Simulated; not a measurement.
```yaml
crystal:
  lattice:
    - [3.32386, 5.75926, -0.00062]
    - [3.32576, -5.76035, 0.00000]
    - [-1.66171, -0.95939, -5.70938]
  atoms:
    - { symbol: Sc, position: [0.50000, 0.25000, 0.50000] }
    - { symbol: Y, position: [0.50000, 0.75000, 0.50000] }
    - { symbol: Sc, position: [0.00000, 0.25000, 0.50000] }
    - { symbol: Sc, position: [0.00000, 0.75000, 0.50000] }
    - { symbol: Cu, position: [0.98455, 0.49227, 0.99947] }
    - { symbol: Cu, position: [0.01545, 0.00773, 0.00053] }
    - { symbol: Cu, position: [0.50000, 0.47683, 0.00000] }
    - { symbol: Cu, position: [0.50000, 0.02317, 0.00000] }
    - { symbol: O, position: [0.10732, 0.05366, 0.32108] }
    - { symbol: O, position: [0.09074, 0.54537, 0.32165] }
    - { symbol: O, position: [0.61527, 0.06990, 0.32148] }
    - { symbol: O, position: [0.61527, 0.54538, 0.32148] }
    - { symbol: O, position: [0.89268, 0.44634, 0.67892] }
    - { symbol: O, position: [0.90926, 0.95463, 0.67835] }
    - { symbol: O, position: [0.38473, 0.43010, 0.67852] }
    - { symbol: O, position: [0.38473, 0.95462, 0.67852] }
```

Values marked by level come from PBE (plane waves to 420 eV, PAW); HSE06 (plane waves to 420 eV, PAW). Geometries and values that name no level are of the first. No spin–orbit coupling; PBE gaps are too small against experiment. Its k-point mesh 5×4×4, Fermi–Dirac width 0.01 eV. HSE06 ran on meshes of its own (3×3×3); its edges and gaps are taken over the mesh and over extra points off it, mostly where PBE has its edges.

Q: Give the composition and order of this alloy cell, and its volume, bond lengths and gap.

A: A 16-atom cell of Cu(Sc,Y)O2 started in the delafossite structure, site fractions Sc 0.750, Y 0.250, short-range order -0.33 in the first shell of the mixed sites (0 is random, a negative value favours unlike neighbours), space group C2/m at the end, an ordered arrangement that its symmetry holds.
| Quantity | Result |
|---|---|
| volume per atom | 13.67 Å³ |
| O–Sc bonds | 2.147 Å on average, from 2.133 to 2.175 (18) |
| Cu–Sc bonds | 3.420 Å on average, from 3.368 to 3.463 (18) |
| Cu–O bonds | 1.837 Å on average, from 1.832 to 1.840 (8) |
| Cu–Y bonds | 3.509 Å on average, from 3.493 to 3.517 (6) |
| PBE gap over the mesh and listed points off it | 2.28 eV |
| HSE06 gap (3×3×3 mesh) | 3.59 eV |
